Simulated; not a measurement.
The reference is GaN in the zinc blende structure (space group F-43m, No. 216; a = 4.549 Å). Axes: x, y, z lie along the cube axes.

Computed with an electronic-structure code, PBE, PAW, cutoff 420 eV, no SOC, earlier PAW set.

Before the change:

| Property | Result |
|---|---|
| Electron mass | 0.14 mₑ (at Γ) |

Modification: biaxial strain −1.06 %, plane normal [001], relaxed out of plane (Cartesian); in-plane vectors clamped, the third vector and the atoms free.

Task: What happens to the ratio −ε⊥/ε∥?

Result: The ratio −ε⊥/ε∥ is 1.02.

Task: How does this affect the electron mass?

Result: The electron mass goes from 0.14 mₑ (at Γ) to 0.15 mₑ (at Γ).

The levels and masses belong to the bands next to the band gap. Masses are band curvatures over ±0.01 Å⁻¹ around the edge. Stability against distortions was not tested. This is not the structure that GaN has at room temperature and ambient pressure.
